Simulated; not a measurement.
**TaSe₂ (P6₃/mmc, No. 194; undistorted form, which takes a superstructure on cooling)**

The numbers are results of PBE (plane waves, PAW), not measurements.

Run with plane-wave cutoff 500 eV, scalar-relativistic PAW data made under PBE.

Cell: relaxed at this level.

```
Quantity                                Value
------------------------------  -------------
volume per atom                 24.90 Å³/atom
equilibrium lattice constant a        3.471 Å
c axis length                        14.313 Å
```

Note: the volume lies 15 % above that of the published cell; the cell has widely spaced layers and the level no dispersion term, so their spacing and the moduli can rest on weak binding.

Spin–orbit coupling is not included.

Computed values are for the static lattice.

It cost about 6 core-minutes (a rough figure) of CPU time.

The program is a first-principles code.
